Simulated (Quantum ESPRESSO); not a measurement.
Output of a Quantum ESPRESSO run (abridged):

```
     G-vector sticks info
     --------------------
     sticks:   dense  smooth     PW     G-vecs:    dense   smooth      PW
     Sum        1885     949    293                42991    15181    2665

     bravais-lattice index     =            6
     lattice parameter (alat)  =       8.5751  a.u.
     unit-cell volume          =     444.6012 (a.u.)^3
     number of atoms/cell      =            6
     number of atomic types    =            2
     number of electrons       =        54.00
     number of Kohn-Sham states=           32
     kinetic-energy cutoff     =      40.0000  Ry
     charge density cutoff     =     320.0000  Ry
     scf convergence threshold =      1.0E-10
     mixing beta               =       0.7000
     number of iterations used =            8  plain     mixing
     Exchange-correlation= SLA  PW   PBE  PBE
                           (   1   4   3   4   0   0   0)

     crystal axes: (cart. coord. in units of alat)
               a(1) = (   1.000000   0.000000   0.000000 )
               a(2) = (   0.000000   1.000000   0.000000 )
               a(3) = (   0.000000   0.000000   0.705104 )

     reciprocal axes: (cart. coord. in units 2 pi/alat)
               b(1) = (  1.000000  0.000000  0.000000 )
               b(2) = (  0.000000  1.000000  0.000000 )
               b(3) = (  0.000000  0.000000  1.418232 )

     ./ir_pbe_v1.2.uspp.F.UPF
     Pseudo is Ultrasoft + core correction, Zval = 15.0
     Using radial grid of  983 points,  7 beta functions with:
     Q(r) pseudized with  8 coefficients,  rinner =    1.400   1.400   1.400
                                                       1.400   1.400

     ./o_pbe_v1.2.uspp.F.UPF
     Pseudo is Ultrasoft + core correction, Zval =  6.0
     Using radial grid of  737 points,  5 beta functions with:
     Q(r) pseudized with  8 coefficients,  rinner =    0.900   0.900   0.900
                                                       0.900   0.900

     atomic species   valence    mass     pseudopotential
     Ir               15.00   192.21700     Ir( 1.00)
     O                 6.00    15.99900     O ( 1.00)

     16 Sym. Ops., with inversion, found ( 8 have fractional translation)

   Cartesian axes

     site n.     atom                  positions (alat units)
         1        Ir     tau(   1) = (   0.5000000   0.5000000   0.3525518  )
         2        Ir     tau(   2) = (   0.0000000   0.0000000   0.0000000  )
         3        O      tau(   3) = (   0.6913400   0.6913400   0.0000000  )
         4        O      tau(   4) = (   0.3086600   0.3086600   0.0000000  )
         5        O      tau(   5) = (   0.8086600   0.1913400   0.3525518  )
         6        O      tau(   6) = (   0.1913400   0.8086600   0.3525518  )

     number of k points=    90  Methfessel-Paxton smearing, width (Ry)=  0.0200
                       cart. coord. in units 2pi/alat
        k(    1) = (   0.0000000   0.0000000   0.0000000), wk =   0.0031250
        k(    2) = (   0.0000000   0.0000000   0.1418232), wk =   0.0062500
        k(    3) = (   0.0000000   0.0000000   0.2836463), wk =   0.0062500
   [... 87 lines left out ...]

     Dense  grid:    42991 G-vectors     FFT dimensions: (  50,  50,  36)

     Smooth grid:    15181 G-vectors     FFT dimensions: (  36,  36,  30)

     Initial potential from superposition of free atoms

     starting charge      52.9999, renormalised to      54.0000

     negative rho (up, down):  7.477E-01 0.000E+00

     Self-consistent Calculation

     iteration #  1     ecut=    40.00 Ry     beta= 0.70
     Davidson diagonalization with overlap
     ethr =  1.00E-02,  avg # of iterations =  2.0

     negative rho (up, down):  6.101E-01 0.000E+00

     total energy              =    -490.25124624 Ry
     estimated scf accuracy    <       4.22167636 Ry

     iteration #  2     ecut=    40.00 Ry     beta= 0.70
     Davidson diagonalization with overlap
     ethr =  7.82E-03,  avg # of iterations =  2.8

     negative rho (up, down):  6.676E-01 0.000E+00

     total energy              =    -489.99727808 Ry
     estimated scf accuracy    <      13.77107908 Ry

     iteration #  3     ecut=    40.00 Ry     beta= 0.70
     Davidson diagonalization with overlap
     ethr =  7.82E-03,  avg # of iterations =  2.1

     negative rho (up, down):  6.469E-01 0.000E+00

     total energy              =    -492.50310686 Ry
     estimated scf accuracy    <       0.09795424 Ry

   [... 7 blocks of this kind left out ...]

     iteration # 11     ecut=    40.00 Ry     beta= 0.70
     Davidson diagonalization with overlap
     ethr =  2.02E-11,  avg # of iterations =  2.1

     negative rho (up, down):  6.492E-01 0.000E+00

     total energy              =    -492.51903129 Ry
     estimated scf accuracy    <          1.3E-10 Ry

     iteration # 12     ecut=    40.00 Ry     beta= 0.70
     Davidson diagonalization with overlap
     ethr =  2.48E-13,  avg # of iterations =  4.6

     negative rho (up, down):  6.492E-01 0.000E+00

     End of self-consistent calculation

          k = 0.0000 0.0000 0.0000 (  1901 PWs)   bands (ev):

   -36.8559 -36.8559 -36.7486 -36.7342 -36.6019 -36.6019  -7.4591  -6.3033
    -5.2804  -5.2804   3.9196   4.1582   5.7136   5.7136   5.8677   8.4252
     8.7235   8.7235   9.9451  10.6228  10.6228  10.9388  11.0880  11.0880
    11.1594  11.2383  11.3402  14.1073  14.6021  17.4430  17.4430  17.5638

          k = 0.0000 0.0000 0.1418 (  1908 PWs)   bands (ev):

   -36.8552 -36.8552 -36.7573 -36.7437 -36.6007 -36.6007  -7.3686  -6.2545
    -5.3313  -5.3313   4.0522   4.2538   5.7840   5.7840   5.9672   8.0508
     8.8101   8.8101   9.3576  10.0204  10.0204  11.0224  11.2669  11.3174
    11.4350  11.6944  11.6944  14.3425  14.5046  17.1765  17.1765  17.8457

   [... 88 blocks of this kind left out ...]

     the Fermi energy is    13.4268 ev

!    total energy              =    -492.51903129 Ry
     estimated scf accuracy    <          6.1E-11 Ry
     smearing contrib. (-TS)   =       0.00002059 Ry
     internal energy E=F+TS    =    -492.51905188 Ry

     The total energy is F=E-TS. E is the sum of the following terms:
     one-electron contribution =    -103.17757007 Ry
     hartree contribution      =      88.36210944 Ry
     xc contribution           =    -129.63304394 Ry
     ewald contribution        =    -348.07054732 Ry

     convergence has been achieved in  12 iterations

     negative rho (up, down):  6.492E-01 0.000E+00

     Forces acting on atoms (cartesian axes, Ry/au):

     atom    1 type  1   force =     0.00000000    0.00000000   -0.00000000
     atom    2 type  1   force =     0.00000000    0.00000000    0.00000000
     atom    3 type  2   force =    -0.00043647   -0.00043647    0.00000000
     atom    4 type  2   force =     0.00043647    0.00043647   -0.00000000
     atom    5 type  2   force =     0.00043647   -0.00043647   -0.00000000
     atom    6 type  2   force =    -0.00043647    0.00043647    0.00000000

     Total force =     0.001235     Total SCF correction =     0.000001

     negative rho (up, down):  6.492E-01 0.000E+00
          total   stress  (Ry/bohr**3)                   (kbar)     P=      -22.15
  -0.00010090   0.00000000   0.00000000          -14.84        0.00        0.00
   0.00000000  -0.00010090   0.00000000            0.00      -14.84        0.00
   0.00000000   0.00000000  -0.00024988            0.00        0.00      -36.76

   JOB DONE.
```

**Question.** Write an input that gives this output.

**Answer.** Other spellings and defaults could give the same log, and not every line can be read from it. The input that was run (DFT, PBE, plane waves, GBRV 1.5 ultrasoft (PBE) pseudopotentials):

```fortran
&control
   calculation = 'scf',
   prefix = 'pwscf',
   outdir = './out',
   pseudo_dir = './',
   tprnfor = .true.,
   tstress = .true.,
/
&system
   ibrav = 6,
   A = 4.5377480000,
   C = 3.1995820000,
   nat = 6,
   ntyp = 2,
   ecutwfc = 40,
   ecutrho = 320,
   occupations = 'smearing',
   smearing = 'methfessel-paxton',
   degauss = 0.019992,
/
&electrons
   conv_thr = 1.0d-10,
/
ATOMIC_SPECIES
Ir   192.2170  ir_pbe_v1.2.uspp.F.UPF
O     15.9990  o_pbe_v1.2.uspp.F.UPF
ATOMIC_POSITIONS angstrom
Ir    2.2688740000    2.2688740000    1.5997910000
Ir    0.0000000000    0.0000000000    0.0000000000
O     3.1371267023    3.1371267023    0.0000000000
O     1.4006212977    1.4006212977    0.0000000000
O     3.6694952977    0.8682527023    1.5997910000
O     0.8682527023    3.6694952977    1.5997910000
K_POINTS automatic
8 8 10  0 0 0
```

The starting cell comes from a database of computed structures (which also holds hypothetical and non-ambient phases and stackings), without a prior relaxation at this level. Its lattice was rescaled by a random factor within 2.5 % of one. Spin polarisation is off.
